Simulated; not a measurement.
**Hypothetical P6_3/mmc SnS2, stacking variants**

Start from SnS2 in the 2H-MoS2 type structure (space group P6_3/mmc, No. 194; a = 3.589 Å, c = 11.889 Å; a hypothetical phase, not in the database extracts checked; layered, stacked along the Cartesian z axis).

Each stacking is fully relaxed; a/√3 is a third of the long diagonal of a hexagonal layer's cell, and shifts in brackets are in units of the in-plane vectors.

Levels (PAW, earlier PAW set): PBE-D3(BJ) (420 eV, without spin-orbit coupling); HSE06 (420 eV, scalar-relativistic without spin-orbit coupling).

Band gaps by level, all at the geometries relaxed with PBE-D3(BJ):

| case | PBE-D3(BJ) | HSE06 |
|---|---|---|
| base | zero | – |
| two layers a cell, second shifted by a/√3 one way, start P-6m2 | zero | 0.75 eV |
| two layers a cell, second turned by 180° and shifted by a/√3 the other way, start P6_3/mmc | 0.19 eV | 0.91 eV |
| one layer a cell, next layer not shifted, start P-6m2 | 0.34 eV | 1.14 eV |
| one layer a cell, next layer shifted by a/√3 one way, start R3m | 0.17 eV | 0.90 eV |
| two layers a cell, second turned by 180° and shifted by a/√3 one way, start P6_3/mmc | 0.39 eV | 1.19 eV |

Single points use the geometry relaxed with PBE-D3(BJ). The hybrid gap comes from the SCF mesh plus the semilocal run's edge points and a few special points and is an upper bound. No phonon test of stability was made. The final runs are not spin-polarised. Gaps under 0.05 eV, about the width of the smearing, are given as zero. The zero or small gaps belong to these hypothetical stackings of trigonal-prismatic layers and can change with the level of theory; the known SnS2, with octahedrally coordinated Sn, is a semiconductor with a wider gap.
